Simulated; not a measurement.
Given:

```
CsPbCl3
1.0
    8.19249     0.00000     0.00000
    4.09624     7.09490     0.00000
    4.09624    -2.36497     3.26951
Cs Pb Cl
1 1 3
Direct
  0.00000   0.00000   0.00000
  0.00000   0.50000   0.50000
  0.50000   0.00000   0.00000
  0.00000   0.50000   0.00000
  0.50000   0.50000   0.00000
```

No spin polarisation.

The values are results of PBE, no spin-orbit coupling, not measurements. Γ-centred 6×6×6 mesh, Fermi–Dirac width 0.05 eV.

Question: Predict the electron mass, gap character, band gap and in-plane stress.

Answer: 
- Electron mass = 0.23 mₑ out of plane, 0.34 mₑ in plane (at R)
- Gap character = direct at T
- Band gap = 2.18 eV
- Mean in-plane stress (compression positive) = -0.2 GPa

Spin-orbit coupling, missing from the scalar runs, can matter with Pb. The cells carry an imposed strain or load. Effective masses come from finite differences of ±0.01 Å⁻¹. No phonon test of stability was made. The cell was made from CsPbCl3 in the cubic perovskite structure (space group Pm-3m, No. 221) by this change: biaxial strain +1.00 %, plane normal [111], relaxed out of plane. Many cubic perovskites are stable only at high temperature; tilts and polar distortions were not tested. This is not the structure that CsPbCl3 has at room temperature and ambient pressure.
